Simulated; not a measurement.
A user runs the unnamed code on CuGaSe2 (I-42d, 8 atoms in the cell) and asks whether the run is sound. The aim is a self-consistent single point with DFT, PBE, plane waves, PAW files.

Cell that was meant: a = 6.8899 Å, b = 6.8899 Å, c = 6.8899 Å, α = 131.20°, β = 131.20°, γ = 71.50°.

Part of the input:

Unnamed-code input:
```yaml
    - { symbol: Se, position_ang: [1.42325700, -1.42325700, 4.19366100] }
    - { symbol: Se, position_ang: [1.42325700, 1.42325700, 1.39788700] }
    - { symbol: Se, position_ang: [-1.42325700, 1.42325700, 4.19366100] }
basis:
  ecutwfc: 105.0
kpoints:
  mp_grid: { grid: [4, 4, 4] }
hamiltonian:
```

The program printed (abridged):

```
   [... lines left out ...]
Symmetry: 8 space group operations
Space group: I-42d (ITA 122), of the structure as read, at distance tolerance 5.7e-5 Å
k-points: 13 of 64 (time reversal used)
Initial density: superposition of atomic densities (chi_scale 0.1, normalization cell, long waves kept (reshape's long-wave potential 0.00 eV rms))
Initial wavefunctions: pseudopotential atomic-orbital guess
Eigensolver: davidson
Functional: x = pbe(κ = 0.804, μ = 0.2195149727645171), c = pbe(β = 0.06672455060314922)
SCF iter   1: F=—  HF=-41842.346180 eV  |F-HF|=—  |Δ(HF+E_count)|=         —  Δρ=1.26e0  dr2=2.03e3  ethr=3.10e-3  ⟨swp⟩=5.8  Hψ=3698  notcnv=0  defer=1
all-band conjugate gradients solve this SCF's bands
preconditioner: auto → LDOS
SCF iter   2: F=—  HF=-41343.338976 eV  |F-HF|=—  |Δ(HF+E_count)|=    4.99e2  Δρ=5.95e-1  dr2=3.00e2  ethr=3.10e-3  ⟨swp⟩=4.5  Hψ=4756  notcnv=0  defer=33
   [... lines left out ...]
SCF iter  10: F=—  HF=-41167.715609 eV  |F-HF|=—  |Δ(HF+E_count)|=   4.76e-3  Δρ=5.16e-5  dr2=2.74e-6  ethr=1.60e-9  ⟨swp⟩=3.0  Hψ=1950  notcnv=0  defer=50
SCF iter  11: F=—  HF=-41167.715609 eV  |F-HF|=—  |Δ(HF+E_count)|=   6.16e-8  Δρ=4.04e-5  dr2=1.73e-6  ethr=1.60e-9  ⟨swp⟩=1.0  Hψ=951  notcnv=0  defer=50
SCF iter  12: F=-41167.715610 eV  HF=-41167.715610 eV  |F-HF|=1.37e-9  |Δ(HF+E_count)|=   3.05e-7  Δρ=4.83e-6  dr2=2.64e-8  ethr=7.81e-11  ⟨swp⟩=8.2  Hψ=4138  notcnv=0
SCF 1 converged in 12 iterations: F = -41167.715610 eV  dr2 = 2.64e-8
Free energy (F): -41167.715610 eV
Internal energy: -41167.710282 eV  (E = F + TS)
E sigma→0 (E₀):  -41167.712946 eV
Entropy (-TS):   -0.005328 eV (-0.666 meV/atom)
Fermi energy:    5.137124 eV
--- Forces (eV/Å), atoms counted from 1 ---
  atom   1  Ga    -0.00000000     0.00000000     0.00000000
  atom   2  Ga     0.00000000    -0.00000000     0.00000000
  atom   3  Cu     0.00000000     0.00000000    -0.00000000
  atom   4  Cu    -0.00000000     0.00000000     0.00000000
  atom   5  Se    -1.05957938     0.00000000     0.00000000
  atom   6  Se    -0.00000000     1.05957938    -0.00000000
  atom   7  Se     1.05957938    -0.00000000    -0.00000000
  atom   8  Se    -0.00000000    -1.05957938     0.00000000
--- Stress (GPa, compression-positive) ---
      225.527838      -0.000000       0.000000
        0.000000     225.527838      -0.000000
        0.000000      -0.000000     174.597485
  P = ⅓ Tr σ = 208.5511 GPa (2085.511 kbar)
  The stress holds the Pulay correction. Without it, at fixed plane waves, as pw.x and ABINIT print it: P = -4056.9750 GPa
```

**Question.** Is anything amiss in this input, and did it matter?

**Answer.** The run is not sound. The fault is a basis or grid far too coarse for these potentials. Far below the cutoff that the potentials were made for, the basis cannot represent the orbitals near the nuclei, and energies, forces and above all the stress go wrong. To fix it, restore the cutoff that the potentials need and check convergence. The run converged in 12 iterations without an error; against the sound input the free energy goes up by 191 eV/atom, the pressure goes from 0.15 to 208.6 GPa and the largest force goes from 0.284 to 1.060 eV/Å. At a fixed set of plane waves, without the program's Pulay estimate, the pressure is -4056.97 GPa against 0.10 GPa.

An input that runs soundly differs in these lines (not the only fix; some lines may just follow from the change or write a value another way):
```diff
-basis:
-  ecutwfc: 105.0
```

With that input, the run converged in 12 iterations: free energy E − TS (on the zero of these files) -42696.5664 eV; pressure 0.15 GPa; largest force (vector length) 0.284 eV/Å (DFT, PBE, plane waves, PAW files).

On the sound input: the starting cell has typed, rounded lattice constants, without a prior relaxation at this level. Its lattice was rescaled by a random factor within 2.5 % of one. Spin polarisation is off. The unnamed code's pressure includes its estimate of the finite-basis (Pulay) stress. A gap is left out here, as mesh or smearing make it unsure.
